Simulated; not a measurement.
Cell and atoms of molten Nb16O40Li2: The frame is taken from the liquid, at a set temperature of 2300 K (mean kinetic temperature of the stretch 2312 K), run with the CHGNet potential and a short-range wall. O atoms were pushed apart under 1.9 Å during the dynamics, to hinder bonds among them. The volume is set by the preparation, not predicted. It is a model cell: composition and starting density were chosen by hand, and all elements were melted together. Formal charges leave 2 electrons over. Levels lie close to the Fermi energy in this frame, and no moments were tried. The stretch lasted under a few ps.

```yaml
crystal:
  lattice:
    - [9.40224, 0.00000, 0.00000]
    - [0.00000, 9.40224, 0.00000]
    - [0.00000, 0.00000, 9.40224]
  atoms:
    - { symbol: Nb, position: [0.40336, 0.68316, 0.09512] }
    - { symbol: Nb, position: [0.73153, 0.93621, 0.04162] }
    - { symbol: Nb, position: [0.33681, 0.54293, 0.46908] }
    - { symbol: Nb, position: [0.69281, 0.23513, 0.79894] }
    - { symbol: Nb, position: [0.00581, 0.29746, 0.36471] }
    - { symbol: Nb, position: [0.35518, 0.06424, 0.92551] }
    - { symbol: Nb, position: [0.27457, 0.63042, 0.78666] }
    - { symbol: Nb, position: [0.93052, 0.95544, 0.37895] }
    - { symbol: Nb, position: [0.03803, 0.33083, 0.80654] }
    - { symbol: Nb, position: [0.04374, 0.95541, 0.80032] }
    - { symbol: Nb, position: [0.34296, 0.21043, 0.58574] }
    - { symbol: Nb, position: [0.66689, 0.58491, 0.87928] }
    - { symbol: Nb, position: [0.73880, 0.46944, 0.21256] }
    - { symbol: Nb, position: [0.71865, 0.67136, 0.53136] }
    - { symbol: Nb, position: [0.06886, 0.67392, 0.26353] }
    - { symbol: Nb, position: [0.37274, 0.27245, 0.20263] }
    - { symbol: O, position: [0.21794, 0.17805, 0.78174] }
    - { symbol: O, position: [0.51895, 0.65836, 0.49352] }
    - { symbol: O, position: [0.11058, 0.49523, 0.72174] }
    - { symbol: O, position: [0.91271, 0.88585, 0.93334] }
    - { symbol: O, position: [0.05504, 0.38557, 0.99322] }
    - { symbol: O, position: [0.21123, 0.62249, 0.00608] }
    - { symbol: O, position: [0.15540, 0.48116, 0.35221] }
    - { symbol: O, position: [0.28503, 0.27429, 0.02611] }
    - { symbol: O, position: [0.88443, 0.18548, 0.80527] }
    - { symbol: O, position: [0.37940, 0.09150, 0.13280] }
    - { symbol: O, position: [0.96718, 0.96260, 0.63789] }
    - { symbol: O, position: [0.93077, 0.39855, 0.20703] }
    - { symbol: O, position: [0.77871, 0.71056, 0.72069] }
    - { symbol: O, position: [0.60811, 0.33404, 0.23421] }
    - { symbol: O, position: [0.91912, 0.69588, 0.39976] }
    - { symbol: O, position: [0.59456, 0.58480, 0.12408] }
    - { symbol: O, position: [0.72650, 0.48923, 0.41283] }
    - { symbol: O, position: [0.41397, 0.19403, 0.39218] }
    - { symbol: O, position: [0.74435, 0.86724, 0.48102] }
    - { symbol: O, position: [0.15933, 0.28318, 0.51104] }
    - { symbol: O, position: [0.82809, 0.03249, 0.19132] }
    - { symbol: O, position: [0.92592, 0.14130, 0.44189] }
    - { symbol: O, position: [0.90245, 0.68211, 0.14963] }
    - { symbol: O, position: [0.26236, 0.69475, 0.56115] }
    - { symbol: O, position: [0.41885, 0.42969, 0.59278] }
    - { symbol: O, position: [0.67558, 0.22181, 0.60224] }
    - { symbol: O, position: [0.80749, 0.45416, 0.82141] }
    - { symbol: O, position: [0.39698, 0.83907, 0.97665] }
    - { symbol: O, position: [0.10359, 0.87110, 0.26689] }
    - { symbol: O, position: [0.40354, 0.46368, 0.27666] }
    - { symbol: O, position: [0.37179, 0.71439, 0.27934] }
    - { symbol: O, position: [0.49581, 0.63225, 0.81643] }
    - { symbol: O, position: [0.42099, 0.03120, 0.62236] }
    - { symbol: O, position: [0.58895, 0.91305, 0.17461] }
    - { symbol: O, position: [0.12012, 0.21505, 0.24772] }
    - { symbol: O, position: [0.18719, 0.79436, 0.76731] }
    - { symbol: O, position: [0.68958, 0.76736, 0.95674] }
    - { symbol: O, position: [0.61462, 0.05726, 0.86504] }
    - { symbol: O, position: [0.17172, 0.00281, 0.95728] }
    - { symbol: O, position: [0.56884, 0.35780, 0.88318] }
    - { symbol: Li, position: [0.64612, 0.99042, 0.58016] }
    - { symbol: Li, position: [0.62489, 0.33896, 0.49280] }
```

Computed with PBE, scalar-relativistic without spin-orbit coupling (plane waves to 420 eV, PAW). Sampling: the zone centre alone; Fermi-Dirac width 0.1 eV; no spin polarisation. One k-point is coarse where levels lie close to the Fermi energy, as here: forces can move by some tenths of an eV/Å on a denser mesh.

Task: What static pressure (without the ions' kinetic part) does the frame have on this sampling and cutoff?

Result: -0.12 GPa

Task: List the forces that the calculation returns.

Result: 
```json
[
 {"atom": "Nb1", "Fx": "-0.54", "Fy": "0.33", "Fz": "0.71"},
 {"atom": "Nb2", "Fx": "-3.40", "Fy": "1.56", "Fz": "1.71"},
 {"atom": "Nb3", "Fx": "-0.86", "Fy": "2.52", "Fz": "-5.56"},
 {"atom": "Nb4", "Fx": "-1.35", "Fy": "0.06", "Fz": "-1.62"},
 {"atom": "Nb5", "Fx": "4.72", "Fy": "3.20", "Fz": "-1.35"},
 {"atom": "Nb6", "Fx": "-1.85", "Fy": "0.84", "Fz": "3.29"},
 {"atom": "Nb7", "Fx": "-1.87", "Fy": "-0.19", "Fz": "0.49"},
 {"atom": "Nb8", "Fx": "-1.74", "Fy": "-2.50", "Fz": "-1.84"},
 {"atom": "Nb9", "Fx": "1.28", "Fy": "1.46", "Fz": "5.81"},
 {"atom": "Nb10", "Fx": "-0.08", "Fy": "-1.86", "Fz": "5.33"},
 {"atom": "Nb11", "Fx": "0.22", "Fy": "-1.78", "Fz": "-1.07"},
 {"atom": "Nb12", "Fx": "2.86", "Fy": "0.41", "Fz": "0.38"},
 {"atom": "Nb13", "Fx": "-0.45", "Fy": "0.44", "Fz": "1.29"},
 {"atom": "Nb14", "Fx": "-0.11", "Fy": "2.54", "Fz": "-1.15"},
 {"atom": "Nb15", "Fx": "-3.76", "Fy": "-1.00", "Fz": "-1.52"},
 {"atom": "Nb16", "Fx": "-0.71", "Fy": "1.93", "Fz": "-0.20"},
 {"atom": "O17", "Fx": "-0.19", "Fy": "0.97", "Fz": "-1.70"},
 {"atom": "O18", "Fx": "3.20", "Fy": "0.15", "Fz": "1.12"},
 {"atom": "O19", "Fx": "1.73", "Fy": "1.04", "Fz": "0.32"},
 {"atom": "O20", "Fx": "1.94", "Fy": "1.32", "Fz": "-1.88"},
 {"atom": "O21", "Fx": "-0.58", "Fy": "-1.80", "Fz": "-5.27"},
 {"atom": "O22", "Fx": "2.67", "Fy": "-0.03", "Fz": "-0.22"},
 {"atom": "O23", "Fx": "-1.54", "Fy": "3.22", "Fz": "-0.09"},
 {"atom": "O24", "Fx": "1.35", "Fy": "1.32", "Fz": "-1.44"},
 {"atom": "O25", "Fx": "2.69", "Fy": "-0.97", "Fz": "0.68"},
 {"atom": "O26", "Fx": "2.34", "Fy": "-4.55", "Fz": "-1.15"},
 {"atom": "O27", "Fx": "-1.21", "Fy": "-0.19", "Fz": "-5.52"},
 {"atom": "O28", "Fx": "-2.39", "Fy": "0.57", "Fz": "-0.11"},
 {"atom": "O29", "Fx": "-1.74", "Fy": "-2.07", "Fz": "-1.78"},
 {"atom": "O30", "Fx": "0.79", "Fy": "-2.20", "Fz": "-1.66"},
 {"atom": "O31", "Fx": "1.22", "Fy": "0.46", "Fz": "1.94"},
 {"atom": "O32", "Fx": "0.43", "Fy": "0.16", "Fz": "-2.25"},
 {"atom": "O33", "Fx": "1.17", "Fy": "0.57", "Fz": "1.07"},
 {"atom": "O34", "Fx": "-1.10", "Fy": "0.16", "Fz": "1.95"},
 {"atom": "O35", "Fx": "0.84", "Fy": "0.43", "Fz": "-1.31"},
 {"atom": "O36", "Fx": "0.98", "Fy": "-1.03", "Fz": "2.18"},
 {"atom": "O37", "Fx": "2.68", "Fy": "-0.91", "Fz": "2.90"},
 {"atom": "O38", "Fx": "-2.34", "Fy": "-2.02", "Fz": "1.37"},
 {"atom": "O39", "Fx": "1.77", "Fy": "-1.23", "Fz": "-0.06"},
 {"atom": "O40", "Fx": "-0.10", "Fy": "-1.02", "Fz": "0.20"},
 {"atom": "O41", "Fx": "0.97", "Fy": "-3.93", "Fz": "3.29"},
 {"atom": "O42", "Fx": "-0.11", "Fy": "-1.53", "Fz": "2.41"},
 {"atom": "O43", "Fx": "1.18", "Fy": "-1.80", "Fz": "-0.35"},
 {"atom": "O44", "Fx": "0.01", "Fy": "1.49", "Fz": "-0.45"},
 {"atom": "O45", "Fx": "-1.40", "Fy": "0.79", "Fz": "1.71"},
 {"atom": "O46", "Fx": "-0.76", "Fy": "-0.06", "Fz": "0.15"},
 {"atom": "O47", "Fx": "-1.95", "Fy": "0.96", "Fz": "-0.67"},
 {"atom": "O48", "Fx": "-4.50", "Fy": "-0.29", "Fz": "-1.14"},
 {"atom": "O49", "Fx": "-1.00", "Fy": "1.89", "Fz": "0.90"},
 {"atom": "O50", "Fx": "1.77", "Fy": "-0.51", "Fz": "-1.96"},
 {"atom": "O51", "Fx": "1.55", "Fy": "-1.09", "Fz": "-0.61"},
 {"atom": "O52", "Fx": "-1.36", "Fy": "1.83", "Fz": "1.14"},
 {"atom": "O53", "Fx": "-0.39", "Fy": "-1.99", "Fz": "-0.24"},
 {"atom": "O54", "Fx": "0.21", "Fy": "-0.21", "Fz": "1.81"},
 {"atom": "O55", "Fx": "1.67", "Fy": "0.35", "Fz": "0.90"},
 {"atom": "O56", "Fx": "-0.68", "Fy": "1.42", "Fz": "0.82"},
 {"atom": "Li57", "Fx": "-1.10", "Fy": "0.98", "Fz": "0.44"},
 {"atom": "Li58", "Fx": "-1.10", "Fy": "1.41", "Fz": "-2.11"}
]
```
(forces in eV/Å)
